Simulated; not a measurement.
System: zinc-blende ZnO (metastable phase). Method: RPBE (PAW).

Numerical settings: plane-wave cutoff 520 eV, 12×12×12 k mesh, Fermi–Dirac smearing 0.01 eV, scalar-relativistic PAW data made under PBE.

A third-order Birch–Murnaghan fit to the energies gives V0 = 12.744 Å³/atom, B0 = 116 GPa, B′ = 4.5.

| V (Å³/atom) | P (GPa) |
|---|---|
| 11.979 | … |
| 12.234 | … |
| 12.489 | 2.46 |
| 12.744 | 0.00 |
| 12.999 | -2.20 |
| 13.254 | … |
| 13.509 | -5.95 |

Estimate the withheld pressures from this fit; the answers are the runs' own values.


- 11.979, P (GPa): 8.26
- 12.234, P (GPa): 5.20
- 13.254, P (GPa): -4.18

The formula P = (3/2) B0 (x^(7/3) − x^(5/3)) [1 + (3/4)(B′ − 4)(x^(2/3) − 1)] with x = V0/V meets the computed pressures within 0.02 GPa when these rounded values are put in.

Note: the relaxation could not lower the start's symmetry, so the cell can be a saddle point above a distorted one.

Computed values are for the static lattice.
